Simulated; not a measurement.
```xyz
18
Lattice="4.0446 0.0000 0.0000 -2.0223 3.5027 0.0000 0.0000 0.0000 29.8478" Properties=species:S:1:pos:R:3 pbc="T T T"
Al     0.0000     0.0000     0.0034
As     0.0000     0.0000     2.4907
Al     0.0000     4.6703     3.3180
As     0.0000     4.6703     5.7974
Al     0.0000     2.3351     6.6318
As     0.0000     2.3351     9.1191
Al     0.0000     4.6703     9.9526
As     0.0000     4.6703    12.4400
Al     0.0000     2.3351    13.2672
As     0.0000     2.3351    15.7467
Al     0.0000     0.0000    16.5811
As     0.0000     0.0000    19.0684
Al     0.0000     2.3351    19.9019
As     0.0000     2.3351    22.3892
Al     0.0000     0.0000    23.2165
As     0.0000     0.0000    25.6959
Al     0.0000     4.6703    26.5303
As     0.0000     4.6703    29.0176
```

Computed with PBE (plane waves to 420 eV, PAW). No spin–orbit coupling; PBE gaps are too small against experiment. Its k-point mesh 9×9×2, Fermi–Dirac width 0.01 eV.

Question: Which polytype is this, and how does it compare with the cubic form?

Answer: AlAs 9R (hch), stacking ACBCBABAC, hexagonality 67 %, space group R3m (a stacking that need not occur in nature); +3.5 meV/atom against 3C, layer spacing over a = 0.8200 (ideal 0.8165), PBE gap 1.64 eV.
